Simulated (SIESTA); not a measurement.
SIESTA run on Al5O8 (P6_3mc, 26 atoms in the cell): self-consistent single point

Method: GGA PBEsol, numerical atomic orbitals DZP, PseudoDojo PBEsol standard norm-conserving potentials (rewritten from UPF to PSML) (SIESTA).

Input as run:

```
# files in the folder: Al.psml O.psml (PseudoDojo PBEsol standard)
SystemName  Al5O8
SystemLabel siesta

NumberOfAtoms                26
NumberOfSpecies              2
%block ChemicalSpeciesLabel
  1 13 Al
  2 8 O
%endblock ChemicalSpeciesLabel
LatticeConstant              1.0 Ang
%block LatticeVectors
     5.573801000    0.000000000    0.000000000
    -2.786900000    4.827053000    0.000000000
     0.000000000    0.000000000    8.921449000
%endblock LatticeVectors
AtomicCoordinatesFormat      Fractional
%block AtomicCoordinatesAndAtomicSpecies
     0.161605000    0.323210000    0.369130000  1
     0.838395000    0.161605000    0.869130000  1
     0.676790000    0.838395000    0.369130000  1
     0.838395000    0.676790000    0.869130000  1
     0.161605000    0.838395000    0.369130000  1
     0.323210000    0.161605000    0.869130000  1
     0.666667000    0.333333000    0.148250000  1
     0.333333000    0.666667000    0.648250000  1
     0.333333000    0.666667000    0.057070000  1
     0.666667000    0.333333000    0.557070000  1
     0.000000000    0.000000000    0.971030000  2
     0.000000000    0.000000000    0.471030000  2
     0.512615000    0.025230000    0.999630000  2
     0.487385000    0.512615000    0.499630000  2
     0.974770000    0.487385000    0.999630000  2
     0.487385000    0.974770000    0.499630000  2
     0.512615000    0.487385000    0.999630000  2
     0.025230000    0.512615000    0.499630000  2
     0.829900000    0.170100000    0.258460000  2
     0.659800000    0.829900000    0.758460000  2
     0.829900000    0.659800000    0.258460000  2
     0.170100000    0.829900000    0.758460000  2
     0.340200000    0.170100000    0.258460000  2
     0.170100000    0.340200000    0.758460000  2
     0.333333000    0.666667000    0.260060000  2
     0.666667000    0.333333000    0.760060000  2
%endblock AtomicCoordinatesAndAtomicSpecies

XC.functional                GGA
XC.authors                   PBEsol
PAO.BasisSize                DZP
PAO.EnergyShift              0.01 Ry
MeshCutoff                   350 Ry
%block kgrid.MonkhorstPack
    9   0   0  0.0
    0   9   0  0.0
    0   0   5  0.0
%endblock kgrid.MonkhorstPack
OccupationFunction           MP
OccupationMPOrder            1
ElectronicTemperature        1160.45 K

MaxSCFIterations             150
SCF.Mixer.Method             Pulay
SCF.Mixer.Weight             0.25
SCF.Mixer.History            8
SCF.DM.Tolerance             1.0E-05
Diag.ParallelOverK           true
WriteForces                  true
Charge.Mulliken              end
```

Output, abridged:

```
reinit: Reading from file input.fdf

reinit: System Name: Al5O8
reinit: System Label: siesta

coor:   Atomic-coordinates input format  =     Fractional

siesta: Atomic coordinates (Bohr) and species
siesta:      0.00000   2.94826   6.22320  1        1
siesta:      7.97969   1.47413  14.65275  1        2
siesta:      2.71321   7.64768   6.22320  1        3
siesta:      5.26648   6.17355  14.65275  1        4
siesta:     -2.71321   7.64768   6.22320  1        5
siesta:      2.55327   1.47413  14.65275  1        6
   [... 15 lines left out ...]
siesta:     -2.57899   7.57019  12.78695  2       22
siesta:      2.68748   1.55162   4.35740  2       23
siesta:      0.00000   3.10324  12.78695  2       24
siesta:     -0.00000   6.08121   4.38438  2       25
siesta:      5.26648   3.04060  12.81392  2       26

siesta: System type = bulk

initatomlists: Number of atoms, orbitals, and projectors:     26   338   388

siesta: ******************** Simulation parameters ****************************
redata: Spin configuration                          = none
redata: Time-Reversal Symmetry                      = T
redata: Number of Atomic Species                    =        2
redata: Mesh Cutoff                                 =   350.0000 Ry
redata: Net charge of the system                    =     0.0000 |e|
redata: Min. number of SCF Iter                     =        0
redata: Max. number of SCF Iter                     =      150
redata: SCF convergence failure will abort job
redata: SCF mix quantity                            = Hamiltonian
redata: Mix DM or H after convergence               =   F
redata: Recompute H after scf cycle                 =   F
redata: Mix DM in first SCF step                    =   T
redata: No kicks to SCF
redata: DM Mixing Weight for Kicks                  =     0.5000
redata: Require Harris convergence for SCF          =   F
   [... lines left out ...]
diag: Used triangular part                          = Lower
diag: Absolute tolerance                            =  0.100E-15
diag: Orthogonalization factor                      =  0.100E-05
diag: Memory factor                                 =  1.0000

superc: Internal auxiliary supercell:     5 x     5 x     3  =      75
superc: Number of atoms, orbitals, and projectors:   1950  25350  29100

                        Single-point calculation

superc: Internal auxiliary supercell:     5 x     5 x     3  =      75
superc: Number of atoms, orbitals, and projectors:   1950  25350  29100

outcell: Unit cell vectors (Ang):
        5.573801    0.000000    0.000000
       -2.786900    4.827053    0.000000
        0.000000    0.000000    8.921449

outcell: Cell vector modules (Ang)   :    5.573801    5.573801    8.921449
outcell: Cell angles (23,13,12) (deg):     90.0000     90.0000    120.0000
outcell: Cell volume (Ang**3)        :    240.0319
new_DM -- step:     1
Initializing Density Matrix...

Attempting to read DM from file... Failed...
DM filled with atomic data:

InitMesh: MESH = 60 x 60 x 108 = 388800
InitMesh: Mesh cutoff (required, used) =   350.000   405.022 Ry

stepf: Methfessel-Paxton step function
       Using Hermite-Gauss polynomials of order  1
        iscf     Eharris(eV)        E_KS(eV)     FreeEng(eV)     dDmax    Ef(eV) dHmax(eV)
   scf:    1    -7789.927574    -7831.509939    -7831.528793  1.701165 -9.401859  8.791681
   scf:    2    -7843.287517    -7839.330499    -7839.335914  0.168480 -8.644714  2.902893
   scf:    3    -7839.357532    -7840.317565    -7840.332699  0.220031 -8.102353  3.435072
   scf:    4    -7841.129141    -7840.951684    -7840.965101  0.083607 -7.990359  0.334021
   scf:    5    -7840.859072    -7840.936145    -7840.948727  0.030946 -7.980482  0.539546
   scf:    6    -7840.781087    -7840.900662    -7840.911279  0.062503 -7.951475  1.029081
   scf:    7    -7840.984373    -7840.971612    -7840.984844  0.052892 -7.953621  0.080611
   scf:    8    -7840.953178    -7840.965643    -7840.978764  0.005236 -7.948940  0.276780
   scf:    9    -7840.969444    -7840.970509    -7840.983556  0.005132 -7.943153  0.174604
   scf:   10    -7840.968732    -7840.971563    -7840.985136  0.012849 -7.943476  0.079774
   scf:   11    -7840.972333    -7840.972151    -7840.985564  0.004259 -7.943053  0.008173
   scf:   12    -7840.972081    -7840.972126    -7840.985560  0.000636 -7.942809  0.010804
   scf:   13    -7840.972164    -7840.972151    -7840.985568  0.000389 -7.942597  0.004742
   scf:   14    -7840.972149    -7840.972151    -7840.985569  0.000219 -7.942485  0.002743
   scf:   15    -7840.972150    -7840.972152    -7840.985569  0.000196 -7.942340  0.004563
   scf:   16    -7840.972154    -7840.972153    -7840.985570  0.000150 -7.942304  0.000374
   scf:   17    -7840.972154    -7840.972154    -7840.985570  0.000028 -7.942314  0.000240
   scf:   18    -7840.972154    -7840.972154    -7840.985570  0.000024 -7.942319  0.000448
   scf:   19    -7840.972153    -7840.972153    -7840.985570  0.000023 -7.942333  0.000357
   scf:   20    -7840.972154    -7840.972154    -7840.985570  0.000014 -7.942328  0.000245
   scf:   21    -7840.972154    -7840.972154    -7840.985570  0.000008 -7.942321  0.000162
SCF Convergence by DM+H criterion
max |DM_out - DM_in|         :     0.0000076102
max |H_out - H_in|      (eV) :     0.0001618220
SCF cycle converged after 21 iterations

Using DM_out to compute the final energy and forces

siesta: E_KS(eV) =            -7840.9722

siesta: E_KS - E_eggbox =     -7840.9722

siesta: Atomic forces (eV/Ang):
     1    0.000100    0.304022   -0.216787
     2   -0.263181    0.151975   -0.217091
     3   -0.263215   -0.152111   -0.216804
   [... 23 lines left out ...]
   Tot    0.000000   -0.000000    0.023880
   Max    0.743481
   Res    0.182437    sqrt( Sum f_i^2 / 3N )
   Max    0.743481    constrained

Stress tensor Voigt[x,y,z,yz,xz,xy] (kbar):      -28.34      -28.35       -4.74       -0.00        0.00       -0.01
(Free)E + p*V (eV/cell)    -7837.9181
Target enthalpy (eV/cell)    -7840.9856

siesta: Program's energy decomposition (eV):
siesta: Ebs     =     -1825.849516
siesta: Eions   =     12586.357062
siesta: Ena     =      2762.045171
siesta: Ekin    =      5171.402487
siesta: Enl     =     -1064.840173
siesta: Eso     =         0.000000
siesta: Edftu   =         0.000000
siesta: DEna    =        -2.114029
siesta: DUscf   =         5.997791
siesta: DUext   =         0.000000
siesta: Ex      =     -1954.725690
siesta: Ec      =      -172.380649
siesta: Exc     =     -2127.106339
siesta: Eharris =     -7840.972154
siesta: Etot    =     -7840.972154
siesta: FreeEng =     -7840.985570

siesta: Atomic forces (eV/Ang):
siesta:      1    0.000100    0.304022   -0.216787
siesta:      2   -0.263181    0.151975   -0.217091
siesta:      3   -0.263215   -0.152111   -0.216804
siesta:      4   -0.000111   -0.304040   -0.216818
siesta:      5    0.263170   -0.151969   -0.217052
siesta:      6    0.263226    0.152129   -0.216835
   [... 16 lines left out ...]
siesta:     23    0.000229    0.000130   -0.051184
siesta:     24   -0.000000    0.000249   -0.051146
siesta:     25    0.000020   -0.000011    0.137055
siesta:     26   -0.000021    0.000012    0.137071
siesta: ----------------------------------------
siesta:    Tot    0.000000   -0.000000    0.023880

   [... lines left out ...]
siesta: Cell volume =        240.031878 Ang**3
siesta:          20.47459236         28.93979299  kBar
   [... lines left out ...]

Species: O
Atom  Qatom  Qorb
               2s      2s      2py     2pz     2px     2py     2pz     2px
               3Pdxy   3Pdyz   3Pdz2   3Pdxz   3Pdx2-y2
  11  6.279   1.605   0.079   1.312   1.544   1.312   0.201   0.001   0.201
              0.003   0.006   0.006   0.006   0.003
  12  6.279   1.605   0.079   1.312   1.544   1.312   0.201   0.001   0.201
   [... 29 lines left out ...]

mulliken: Qtot =      126.000

Mulliken Atomic Populations:
Atom #   charge [q] valence [e]  Species
     1     0.480254    2.519746  Al
     2     0.480257    2.519743  Al
     3     0.480254    2.519746  Al
     4     0.480254    2.519746  Al
     5     0.480257    2.519743  Al
     6     0.480254    2.519746  Al
     7     0.327591    2.672409  Al
     8     0.327591    2.672409  Al
     9     0.516139    2.483861  Al
    10     0.516139    2.483861  Al
    11    -0.278668    6.278668  O
    12    -0.278675    6.278675  O
    13    -0.352046    6.352046  O
    14    -0.352034    6.352034  O
    15    -0.352047    6.352047  O
    16    -0.352046    6.352046  O
    17    -0.352034    6.352034  O
    18    -0.352047    6.352047  O
    19    -0.195484    6.195484  O
    20    -0.195499    6.195499  O
    21    -0.195506    6.195506  O
    22    -0.195483    6.195483  O
    23    -0.195495    6.195495  O
    24    -0.195510    6.195510  O
    25    -0.363208    6.363208  O
    26    -0.363208    6.363208  O
 Total    -0.000000
```

The run converged in 21 iterations.

The starting cell comes from a database of computed structures (which also holds hypothetical and non-ambient phases and stackings), without a prior relaxation at this level. With Al³⁺ and O²⁻ the formula is short of electrons, which leaves holes in the oxygen 2p bands; the cell resembles that of the hydrous oxide tohdite with its hydrogen missing, so it should not be read as a real aluminium oxide. The run is not spin-polarised, so a magnetic state of these holes, which may lie lower, was not tried. Its lattice was rescaled by a random factor within 2.5 % of one. Values carry the incompleteness of an atom-centred basis. The run gives no clean gap (levels at the Fermi energy touch, overlap or are partly filled at this smearing), which alone does not show that the compound is a metal.

Cost on one core of a shared machine: roughly 20 min.
